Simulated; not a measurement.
Functionals compared on NH2 on the 1x1 (10-10) surface of wurtzite AlN (cut with top plane Al + N), one in a 2x1 cell, started at the site 'hollow Al', in the program (plane waves, PAW). The structure was relaxed with PBE; the other rows are single points on it, each with its references at the same level. Cutoff 420 eV (500 eV for r2SCAN). The points keep PBE's geometry, so the relaxation of a polaron and the settling of charge on one site are left out.

Host crystal: wurtzite AlN, with a band gap (PBE, scalar-relativistic without spin-orbit coupling).

Model: 35-atom slab, 8.9 Å thick at the start under the adsorbate (thin: gaps and levels are the slab's own), 3x4x1 mesh, Fermi-Dirac 0.01 eV, dipole correction, 16 atoms held, the rest relaxed; no symmetry held; spin-polarised, ending with about 1.0 μB a cell; orders that need a larger cell were not tried, no spin-orbit, no U, no dispersion correction. At the end it is bonded to Al. In PBE it is, or lies within 0.03 eV of, the lowest of the starts that converged. These notes are the PBE run's. RPBE: The program's check for a lower electronic state was not made. r2SCAN: The program's check for a lower electronic state was not made. Adsorption energies are against NH3(g) − ½ H2(g). A negative adsorption energy means that the adsorbate is more stable on the surface than in its reference.

```tsv
functional	adsorption energy (eV)	magnetic moment of the cell (μB)	rough cost of the single point
PBE	0.27	1.00	–
RPBE	…	1.00	roughly 2.6 core-minutes
r2SCAN	0.04	1.00	roughly 5 core-minutes
```

What belongs in the gaps?


- RPBE, adsorption energy (eV): 0.35

The program is a quantum-chemistry and plane-wave code.
